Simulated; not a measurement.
An input for (CdS)7/(CdSe)7 zinc blende (110) superlattice on CdSe (CdS and CdSe held in this type, which need not be the stable form):

Input:
```yaml
crystal:
  lattice:
    - [4.38166118, 0.0, 0.0]
    - [0.0, 6.194813743, 0.0]
    - [0.0, 0.0, 29.444023753]
  atoms:
    - { symbol: Cd, position: [0.0, 0.013883522, 0.001239974] }
    - { symbol: S, position: [0.5, 0.246463842, 0.00077115] }
    - { symbol: Cd, position: [0.5, 0.512676191, 0.068835625] }
    - { symbol: S, position: [0.0, 0.74785931, 0.069230366] }
    - { symbol: Cd, position: [0.0, 0.011857359, 0.137663631] }
    - { symbol: S, position: [0.5, 0.248296491, 0.137413991] }
    - { symbol: Cd, position: [0.5, 0.511218685, 0.206062557] }
    - { symbol: S, position: [0.0, 0.747835734, 0.206062557] }
    - { symbol: Cd, position: [0.0, 0.011857359, 0.274461483] }
    - { symbol: S, position: [0.5, 0.248296491, 0.274711123] }
    - { symbol: Cd, position: [0.5, 0.512676191, 0.343289489] }
    - { symbol: S, position: [0.0, 0.74785931, 0.342894748] }
    - { symbol: Cd, position: [0.0, 0.013883522, 0.41088514] }
    - { symbol: S, position: [0.5, 0.246463842, 0.411353965] }
    - { symbol: Cd, position: [0.5, 0.493119021, 0.48205085] }
    - { symbol: Se, position: [0.0, 0.746217614, 0.48285443] }
    - { symbol: Cd, position: [0.0, -0.005599879, 0.557486025] }
    - { symbol: Se, position: [0.5, 0.245376062, 0.556976361] }
    - { symbol: Cd, position: [0.5, 0.494890793, 0.631483206] }
    - { symbol: Se, position: [0.0, 0.744834644, 0.631802745] }
    - { symbol: Cd, position: [0.0, -0.004364645, 0.706062557] }
    - { symbol: Se, position: [0.5, 0.245560284, 0.706062557] }
    - { symbol: Cd, position: [0.5, 0.494890793, 0.780641909] }
    - { symbol: Se, position: [0.0, 0.744834644, 0.78032237] }
    - { symbol: Cd, position: [0.0, -0.005599879, 0.85463909] }
    - { symbol: Se, position: [0.5, 0.245376062, 0.855148754] }
    - { symbol: Cd, position: [0.5, 0.493119021, 0.930074265] }
    - { symbol: Se, position: [0.0, 0.746217614, 0.929270684] }
basis:
  ecutwfc: 420
  ecutrho_ratio: 4
  xc_grid: 2
kpoints:
  mp_grid: { grid: [6, 4, 1] }
hamiltonian:
  xc: pbe
  dispersion: none
  pseudopotentials: { kind: paw }
scf:
  n_extra_bands: 56
  occupations: { method: fermi_dirac, width: 0.01 }
output:
  eigenstates:
    kpoints:
      - [0, 0, 0]
      - [0, 0, 0.5]
      - [0.5, 0.5, 0]
      - [0.5, 0, 0]
      - [0, 0.5, 0]
    e_range: [-5, 6]
    localisation: true
  eigenvalues: true
magnetization:
  noncollinear: true
  spin_orbit: true
```

Level of theory: PBE with spin-orbit coupling (plane waves to 420 eV, PAW).  Its k-point mesh 6×4×1, Fermi–Dirac width 0.01 eV.

Problem. Write the closing report of this run, without the band table and long remarks, to eight decimals at most.

Solution. 
```
SCF converged after 11 iterations
Magnetization: |M| = 0.0000 μB,  M = (+0.0000, +0.0000, +0.0000) μB
Absolute magnetization: 0.0000 μB (∫|m|)
  site 0: m = (+0.0000, +0.0000, +0.0000) μB, |m| = 0.0000 μB  (R = 1.07 Å)
  site 1: m = (+0.0000, +0.0000, +0.0000) μB, |m| = 0.0000 μB  (R = 1.07 Å)
  site 2: m = (+0.0000, +0.0000, +0.0000) μB, |m| = 0.0000 μB  (R = 1.07 Å)
  site 3: m = (+0.0000, +0.0000, +0.0000) μB, |m| = 0.0000 μB  (R = 1.07 Å)
  site 4: m = (+0.0000, +0.0000, +0.0000) μB, |m| = 0.0000 μB  (R = 1.07 Å)
  site 5: m = (+0.0000, +0.0000, +0.0000) μB, |m| = 0.0000 μB  (R = 1.07 Å)
  site 6: m = (+0.0000, +0.0000, +0.0000) μB, |m| = 0.0000 μB  (R = 1.07 Å)
  site 7: m = (+0.0000, +0.0000, +0.0000) μB, |m| = 0.0000 μB  (R = 1.07 Å)
  site 8: m = (+0.0000, +0.0000, +0.0000) μB, |m| = 0.0000 μB  (R = 1.07 Å)
  site 9: m = (+0.0000, +0.0000, +0.0000) μB, |m| = 0.0000 μB  (R = 1.07 Å)
  site 10: m = (+0.0000, +0.0000, +0.0000) μB, |m| = 0.0000 μB  (R = 1.07 Å)
  site 11: m = (+0.0000, +0.0000, +0.0000) μB, |m| = 0.0000 μB  (R = 1.07 Å)
  site 12: m = (+0.0000, +0.0000, +0.0000) μB, |m| = 0.0000 μB  (R = 1.07 Å)
  site 13: m = (+0.0000, +0.0000, +0.0000) μB, |m| = 0.0000 μB  (R = 1.07 Å)
  site 14: m = (+0.0000, +0.0000, +0.0000) μB, |m| = 0.0000 μB  (R = 1.07 Å)
  site 15: m = (+0.0000, +0.0000, +0.0000) μB, |m| = 0.0000 μB  (R = 1.11 Å)
  site 16: m = (+0.0000, +0.0000, +0.0000) μB, |m| = 0.0000 μB  (R = 1.11 Å)
  site 17: m = (+0.0000, +0.0000, +0.0000) μB, |m| = 0.0000 μB  (R = 1.11 Å)
  site 18: m = (+0.0000, +0.0000, +0.0000) μB, |m| = 0.0000 μB  (R = 1.11 Å)
  site 19: m = (+0.0000, +0.0000, +0.0000) μB, |m| = 0.0000 μB  (R = 1.11 Å)
  site 20: m = (+0.0000, +0.0000, +0.0000) μB, |m| = 0.0000 μB  (R = 1.11 Å)
  site 21: m = (+0.0000, +0.0000, +0.0000) μB, |m| = 0.0000 μB  (R = 1.11 Å)
  site 22: m = (+0.0000, +0.0000, +0.0000) μB, |m| = 0.0000 μB  (R = 1.11 Å)
  site 23: m = (+0.0000, +0.0000, +0.0000) μB, |m| = 0.0000 μB  (R = 1.11 Å)
  site 24: m = (+0.0000, +0.0000, +0.0000) μB, |m| = 0.0000 μB  (R = 1.11 Å)
  site 25: m = (+0.0000, +0.0000, +0.0000) μB, |m| = 0.0000 μB  (R = 1.11 Å)
  site 26: m = (+0.0000, +0.0000, +0.0000) μB, |m| = 0.0000 μB  (R = 1.07 Å)
  site 27: m = (+0.0000, +0.0000, +0.0000) μB, |m| = 0.0000 μB  (R = 1.11 Å)
Free energy (F): -160216.812393 eV
Harris-Foulkes:  -160216.812393 eV  (|F-HF|=4.45e-8)
Internal energy: -160216.812393 eV  (E = F + TS)
E sigma→0 (E₀):  -160216.812393 eV
Fermi energy:    6.638641 eV
--- Per-component energies (eV) ---
  E_band       = -10166.004129
  E_kinetic    = 8628.868498
  E_local      = -85819.092557  (includes V_loc(G=0)·N_el)
  E_nonlocal   = -3523.409030
  E_hartree    = 40498.960705
  E_xc         = -3873.930380
  E_vxc        = -4388.673241  (∫ρ·V_xc dr)
  E_paw        = -74777.494566  (= ΣΔE_a)
  E_vpaw       = -6061.613761  (= ΣTr[D̂ρ^β])
  E_aug_tail   = -0.004177  (compensation charges beyond the density's cutoff)
  E_ewald      = -41350.710886
  E_smearing   = 0.000000  (= −TS)
  E_closure    = 0.000000  (closes the sum)
  Σ components = -160216.812393   (vs F -160216.812393, Δ=0.00e0)
```

Cost: very roughly 90 core-minutes.
